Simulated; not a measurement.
## SrSnO₃ (I4/mcm, No. 140, 10 atoms in the primitive cell; a and c are those of the conventional body-centred cell, which holds twice as many; start mp-12867; the tetragonal high-temperature perovskite phase; at room temperature SrSnO₃ is orthorhombic, Pnma): properties by level of theory

| level (code) | equilibrium lattice constant a (Å) | c axis length (Å) |
|---|---|---|
| LDA | 5.601 | 8.168 |
| PBE-D3(BJ) | 5.692 | 8.293 |
| PBE-D4 | 5.695 | 8.298 |

Caveats: the relaxation could not lower the start's symmetry, so the cell can be a saddle point above a distorted one (LDA, PBE-D3(BJ), PBE-D4). The program's density-functional and Hartree–Fock values are scalar-relativistic unless marked +SOC, with PAW data made under PBE.

The computed numbers hold no vibrational or temperature effects.

A start named mp-… is a Materials Project structure, which need not be a measured phase.

The program is a quantum-chemistry and plane-wave code.
